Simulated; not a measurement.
The parent structure is ZnCu2SnS4 (space group I-4, No. 82).

```xyz
8
Lattice="-2.6868 2.6868 5.3770 2.6868 -2.6868 5.3770 2.6868 2.6868 -5.3770" Properties=species:S:1:pos:R:3 pbc="T T T"
Cu     0.0000     0.0000     0.0000
Cu     0.0000     2.6868     2.6885
Zn     2.6868     0.0000     2.6885
Sn     0.0000     0.0000     5.3770
S      1.3950     1.4434     3.9797
S      1.2919     1.2435    -1.3973
S      1.4434    -1.3950     6.7743
S      1.2435     4.0818     1.3973
```

Levels (PAW): PBEsol (420 eV, without spin-orbit coupling); r2SCAN (500 eV, spin-orbit coupling left out); HSE06 (420 eV, spin-orbit coupling left out).

One geometry, relaxed with PBEsol, under each level:

```json
[
 {"level": "PBEsol", "band gap": "0.11 eV", "lowest conduction level above the VBM at special points": "Γ 0.11 eV; X 0.50 eV; G 0.75 eV; R 0.75 eV", "pressure": "0.00 GPa"},
 {"level": "r2SCAN", "band gap": "0.45 eV", "lowest conduction level above the VBM at special points": "Γ 0.45 eV; X 0.75 eV; G 1.00 eV; R 1.00 eV", "pressure": "1.52 GPa"},
 {"level": "HSE06", "band gap": "1.25 eV", "lowest conduction level above the VBM at special points": "Γ 1.25 eV; X 1.60 eV; G 1.85 eV", "pressure": "–"}
]
```

Single points use the geometry relaxed with PBEsol. Their cutoffs differ, which shifts pressures a little. Stability against distortions was not tested. The final runs are not spin-polarised. The gap of ZnCu2SnS4 depends strongly on the functional: it is small under PBEsol and larger under r2SCAN and HSE06.
